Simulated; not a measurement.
Pressure series in ZnSnP2

Consider ZnSnP2 in the chalcopyrite structure (space group I-42d, No. 122).

```xyz
8
Lattice="-2.8512 2.8512 5.7178 2.8512 -2.8512 5.7178 2.8512 2.8512 -5.7178" Properties=species:S:1:pos:R:3 pbc="T T T"
Zn     0.0000     2.8512     2.8589
Zn     0.0000     0.0000     0.0000
Sn     2.8512     0.0000     2.8589
Sn     0.0000     0.0000     5.7178
P      1.4256     1.2988    -1.4294
P      1.4256     1.5524     4.2883
P      1.5524    -1.4256     7.1472
P      1.2988     4.2768     1.4294
```

Cell and atoms are relaxed at each pressure.

The values are results of PBE, PAW, 420 eV (no spin-orbit coupling), not measurements.

| P (GPa) | V (Å³/atom) |
|---|---|
| -2.00 | 24.028 |
| -1.00 | 23.615 |
| 1.80 | 22.642 |
| 4.20 | 21.958 |
| 8.99 | 20.857 |
| 17.99 | 19.359 |
| 45.00 | 16.719 |
| 60.00 | 15.783 |

Q: Fit a third-order Birch–Murnaghan equation of state.

A: Least squares on P(V) = (3B₀/2)[(V₀/V)^(7/3) − (V₀/V)^(5/3)]·[1 + (3/4)(B₀′ − 4)((V₀/V)^(2/3) − 1)] gives V₀ = 23.24 Å³/atom, B₀ = 66 GPa and B₀′ = 4.4.

Between the base and pressure 4.2 GPa the gap moves from 0.68 eV to 0.95 eV, a mean slope of 65 meV/GPa.

Load acts through the strain it causes; cell and atoms are relaxed under it. No phonon test of stability was made. No other phases were tried under pressure.
